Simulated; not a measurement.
Results of PBE (plane waves, PAW) for rock-salt LuN.

Settings: plane-wave cutoff 520 eV, scalar-relativistic PAW data made under PBE.

Computed at the level's own relaxed cell.

### Question
Give the computed lattice parameter a.

### Answer

lattice parameter a: 4.762 Å

Spin–orbit coupling is not included.

The computed numbers hold no vibrational or temperature effects.
